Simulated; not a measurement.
A user runs the unnamed code on KAl3 (I4/mmm, 4 atoms in the cell) and asks whether the run is sound. The aim is a self-consistent single point with DFT, PBE, plane waves, default PAW files.

This input was run:

Unnamed-code input:
```yaml
crystal:
  lattice:
    - [-2.294650, 2.294650, 5.111205]
    - [2.294650, -2.294650, 5.111205]
    - [2.294650, 2.294650, -5.111205]
  atoms:
    - { symbol: Al, position: [0.500000, 0.500000, 0.000000] }
    - { symbol: Al, position: [0.750000, 0.250000, 0.500000] }
    - { symbol: Al, position: [0.250000, 0.750000, 0.500000] }
    - { symbol: K, position: [0.000000, 0.000000, 0.000000] }
basis:
  ecutwfc: 125.0
kpoints:
  mp_grid: { grid: [13, 13, 13] }
hamiltonian:
  xc: pbe
  pseudopotentials: { kind: paw }
scf:
  occupations: { method: gaussian, width: 0.1 }
output:
  forces: true
  eigenvalues: true
  stress: true
```

Output, abridged:

```
WARN basis.ecutwfc = 125 eV is below the records' recommended cutoff, and the density's cutoff is lower with it unless basis.ecutrho_ratio is high enough to …
WARN dft: RAYON_NUM_THREADS=1 ignored (pool sized by the plan → 1); use --threads N
Pseudopotentials: kind: paw
Pseudopotential: Al, paw, valence charge 3
Pseudopotential: K, paw, valence charge 9
Crystal: 4 atoms, lattice volume = 107.651 Å³
Basis set: ecut = 125 eV, 353 PW (Γ), exchange–correlation on 48×48×48 points (8 copies of the dense FFT grid, shifted against one another)
Bands: 13, of which v1, the nominal top of the filled ones, is band 9 counted from 1 (8 counted from 0)
Symmetry: 16 space group operations
Space group: I4/mmm (ITA 139), of the structure as read, at distance tolerance 4.8e-5 Å
k-points: 196 of 2197
Initial density: superposition of atomic densities (neutral atoms: chi_scale 0, normalization atom), corrected by the library's trained network
Initial wavefunctions: pseudopotential atomic-orbital guess
Eigensolver: davidson
Functional: x = pbe(κ = 0.804, μ = 0.2195149727645171), c = pbe(β = 0.06672455060314922)
SCF iter   1: F=—  HF=-3136.452115 eV  |F-HF|=—  |Δ(HF+E_count)|=         —  Δρ=6.26e-2  dr2=2.37e0  ethr=1.77e-3  ⟨swp⟩=6.3  Hψ=15983  notcnv=0
all-band conjugate gradients solve this SCF's bands
preconditioner: auto → Kerker (q_TF=auto, 2.025 Å⁻¹)
SCF iter   2: F=—  HF=-3135.579463 eV  |F-HF|=—  |Δ(HF+E_count)|=   8.73e-1  Δρ=3.07e-2  dr2=5.60e-1  ethr=1.77e-3  ⟨swp⟩=2.0  Hψ=6506  notcnv=0  defer=14
   [... lines left out ...]
SCF iter   5: F=—  HF=-3135.317251 eV  |F-HF|=—  |Δ(HF+E_count)|=   2.94e-5  Δρ=8.82e-5  dr2=1.73e-5  ethr=1.48e-6  ⟨swp⟩=1.8  Hψ=3930  notcnv=0  defer=18
SCF iter   6: F=—  HF=-3135.317471 eV  |F-HF|=—  |Δ(HF+E_count)|=   2.21e-4  Δρ=1.93e-5  dr2=8.17e-7  ethr=9.64e-8  ⟨swp⟩=2.0  Hψ=4093  notcnv=0  defer=19
SCF iter   7: F=-3135.317471 eV  HF=-3135.317471 eV  |F-HF|=1.94e-8  |Δ(HF+E_count)|=   2.77e-7  Δρ=3.67e-6  dr2=2.87e-8  ethr=5.56e-10  ⟨swp⟩=5.5  Hψ=11206  notcnv=0
SCF 1 converged in 7 iterations: F = -3135.317471 eV  dr2 = 2.87e-8
Free energy (F): -3135.317471 eV
Internal energy: -3135.304348 eV  (E = F + TS)
E sigma→0 (E₀):  -3135.310910 eV
Entropy (-TS):   -0.013123 eV (-3.281 meV/atom)
Fermi energy:    4.855469 eV
--- Forces (eV/Å), atoms counted from 1 ---
  atom   1  Al    -0.00000000     0.00000000    -0.00000000
   [... zero for the other atoms too ...]
--- Stress (GPa, compression-positive) ---
        0.140024       0.000000       0.000000
        0.000000       0.140024      -0.000000
       -0.000000      -0.000000      -3.022164
  P = ⅓ Tr σ = -0.9140 GPa (-9.140 kbar)
  The stress holds the Pulay correction. Without it, at fixed plane waves, as pw.x and ABINIT print it: P = -46.6320 GPa
```

Problem. Can these results be used? Check the input.

Solution. The run is not sound. The fault is a basis or grid far too coarse for these potentials. Far below the cutoff that the potentials were made for, the basis cannot represent the orbitals near the nuclei, and energies, forces and above all the stress go wrong. To fix it, restore the cutoff that the potentials need and check convergence. The run converged in 7 iterations without an error; against the sound input the free energy goes up by 3.18 eV/atom and the pressure goes from -2.77 to -0.91 GPa. At a fixed set of plane waves, without the program's Pulay estimate, the pressure is -46.63 GPa against -2.80 GPa.

The sound input it was made from differs as follows (other fixes are possible):
```diff
-basis:
-  ecutwfc: 125.0
```

With that input, the run converged in 6 iterations: free energy E − TS (on the zero of these files) -3148.0378 eV; Fermi level (on the code's own zero) 4.44 eV; pressure -2.77 GPa (DFT, PBE, plane waves, default PAW files).

On the sound input: the starting cell was generated: these elements placed on a structure prototype, without a prior relaxation; it need not be a known phase or ordering of this composition. Its lattice was rescaled by a random factor within 2.5 % of one. The unnamed code's pressure includes its estimate of the finite-basis (Pulay) stress.
